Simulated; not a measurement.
Starting structure for a constructed model of the (111) surface of silicon, (√3x√3)R30° Ge adatom at T4 (bottom of the slab: 3 F on 3 bottom sites).

```
CELL_PARAMETERS angstrom
      5.80181     3.34968     0.00000
     -5.80181     3.34968     0.00000
      0.00000     0.00000    30.00000
ATOMIC_POSITIONS crystal
  Si 0.00000 0.00000 0.32993
  Si 0.33333 0.66667 0.32993
  Si 0.66667 0.33333 0.32993
  Si 0.00000 0.66667 0.35625
  Si 0.33333 0.33333 0.35625
  Si 0.66667 0.00000 0.35625
  Si 0.00000 0.66667 0.43520
  Si 0.33333 0.33333 0.43520
  Si 0.66667 0.00000 0.43520
  Si 0.00000 0.33333 0.46152
  Si 0.33333 0.00000 0.46152
  Si 0.66667 0.66667 0.46152
  Si 0.00000 0.33333 0.54047
  Si 0.33333 0.00000 0.54047
  Si 0.66667 0.66667 0.54047
  Si 0.00000 0.00000 0.56679
  Si 0.33333 0.66667 0.56679
  Si 0.66667 0.33333 0.56679
  Si 0.00000 0.00000 0.64574
  Si 0.33333 0.66667 0.64574
  Si 0.66667 0.33333 0.64574
  Si 0.00000 0.66667 0.67206
  Si 0.33333 0.33333 0.67206
  Si 0.66667 0.00000 0.67206
  F  0.00000 0.00000 0.27393
  F  0.33333 0.66667 0.27393
  F  0.66667 0.33333 0.27393
  Ge 0.00000 0.00000 0.72607
```

Computed with PBE (plane waves to 420 eV, PAW).

Set-up: 28 atoms, 13.6 Å thick at the start with caps and adatoms (thin: gaps and levels are the slab's own); mesh 5x5x1; 0.025 eV smearing; dipole correction on; 6 atoms held, the rest relaxed; start symmetry kept, larger cells not searched; spin-polarised, no spin-orbit, no U. Held atoms (counted from 1): 1, 2, 3, 4, 5, 6.

### Question
Which atoms move most when this structure relaxes, how far, and what energy is gained?

### Answer
the energy falls by 0.83 eV. The run ends with a moment of 0.0 μB a cell, a value that depends on the mesh. In PBE it is, or lies within 0.01 eV a 1x1 cell of, the lowest of the 2 structures of its composition computed so far; subsurface sites and larger cells were not tried. Moves over a fifth of the largest (Å, atoms counted from 1):

```tsv
atom	Δx	Δy	Δz
Si19	0.00	0.00	-0.38
Si16	0.00	0.00	-0.32
Si20	0.00	0.00	0.17
Si21	0.00	0.00	0.17
Si22	-0.15	0.09	-0.02
Si23	0.00	-0.17	-0.02
Si24	0.15	0.09	-0.02
Si17	0.00	0.00	0.11
Si18	0.00	0.00	0.11
```

Path of the relaxation:

| step | E − E_final (eV) | largest force component (eV/Å) |
|---|---|---|
| 1 | 0.826 | 2.575 |
| 2 | 0.241 | 1.043 |
| 3 | 0.006 | 0.258 |
| 4 | 0.001 | 0.084 |
| 5 | 0.000 | 0.013 |
| 6 | 0.000 | 0.013 |
